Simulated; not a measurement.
Base system: C in the diamond structure (space group Fd-3m, No. 227; a = 3.554 Å).

The change: a hydrostatic pressure of 75 GPa.

Levels (PAW): PBEsol (420 eV, without spin-orbit coupling); PBEsol+SOC (420 eV, with spin-orbit coupling).

The geometry is relaxed with PBEsol.

PBEsol gap character: indirect, Γ → a point along ⟨100⟩, about 1.4 Å⁻¹ from Γ
PBEsol lowest conduction level above the VBM at special points: X 4.91 eV; U 5.89 eV; K 5.89 eV; Γ 5.94 eV
PBEsol smallest direct gap: 5.94 eV
PBEsol valence-band top at Γ: 0.00, 0.00, 0.00 eV

Question: Predict the gap character, lowest conduction level above the VBM at special points, smallest direct gap and valence-band top at Γ from PBEsol+SOC.

Answer: The gap character stays indirect, Γ → a point along ⟨100⟩, about 1.4 Å⁻¹ from Γ; the lowest conduction level above the VBM at special points changes from X 4.91 eV; U 5.89 eV; K 5.89 eV; Γ 5.94 eV to X 4.90 eV; U 5.88 eV; K 5.88 eV; Γ 5.92 eV; the smallest direct gap shrinks by 0.013 eV (5.94 eV → 5.92 eV); the valence-band top at Γ (three highest Kramers pairs, from the VBM) becomes 0.00, 0.00, -0.01 eV (PBEsol: 0.00, 0.00, 0.00 eV). The threefold valence maximum splits by Δso ≈ 14 meV.

Single points use the geometry relaxed with PBEsol. The spin-orbit shifts are approximate. Load acts through the strain it causes; cell and atoms are relaxed under it. No phonon test of stability was made. No other phases were tried under pressure.
